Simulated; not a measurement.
Take GaN in the zinc blende structure (space group F-43m, No. 216; a = 4.5488 Å) as the base. Axes: x, y, z lie along the cube axes.

Structures relaxed with PBE, PAW, 420 eV (no spin-orbit coupling), earlier PAW set.

Base:

Simulated powder pattern, Co Kα, λ = 1.79026 Å (kinematic, ideal powder, no thermal factors, no anomalous dispersion; the 8 strongest lines at most, above 2 %, up to 2θ = 90°):

```csv
2θ (°),I/Imax (%),hkl
39.86,100,(111)
46.35,32,(200)
67.64,41,(220)
81.48,38,(311)
85.95,8.2,(222)
```

Now apply this change: uniaxial strain ε_xx = +1.91 %, all other strain components held at zero, atoms relaxed at fixed cell.

Problem. Predict the new powder pattern.

Solution. 
Simulated powder pattern, Co Kα, λ = 1.79026 Å (kinematic, ideal powder, no thermal factors, no anomalous dispersion; the 8 strongest lines at most, above 2 %, up to 2θ = 90°):

```tsv
2θ (°)	d (Å)	I/Imax (%)	hkl
39.60	2.643	100	(111)
45.44	2.318	11	(200)
46.35	2.274	21	(020)
66.93	1.623	28	(220)
67.64	1.608	13	(022)
79.98	1.393	13	(311)
81.32	1.374	25	(131)
85.29	1.321	8.2	(222)
```

The indices refer to the base's conventional cell; one index is shown for lines that coincide. The space group is now I-4m2 (No. 119).

Whether these cells are dynamically stable was not tested. This is not the structure that GaN has at room temperature and ambient pressure.
